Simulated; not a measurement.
We consider cubic perovskite KNiF3, described by PBE0 (plane waves, PAW).

Numerical settings: plane-wave cutoff 460 eV, 6×6×6 k mesh, Fermi–Dirac smearing 0.01 eV, spin-polarised with parallel moments, scalar-relativistic PAW data made under PBE.

The volume scan:

| V (Å³/atom) | E − E_lowest (meV/atom) | P (GPa) |
|---|---|---|
| 12.467 | 9.81 | 4.89 |
| 12.795 | 2.48 | 2.33 |
| 13.123 | 0.00 | 0.11 |
| 13.313 | 0.56 | -1.03 |
| 13.779 | 7.23 | -3.48 |

**Question.** Estimate the bulk modulus and its pressure derivative from these points.

**Answer.** V0 = 13.142 Å³/atom, B0 = 82.0 GPa, B′ = 4.7 (fit to the energies at full precision).

Note: the nickel moments were set parallel (ferromagnetic), whereas real KNiF3 orders antiferromagnetically at low temperature; the cell was held cubic at every volume.

The computed numbers hold no vibrational or temperature effects.

Cost on a shared machine: roughly 40 core-minutes.
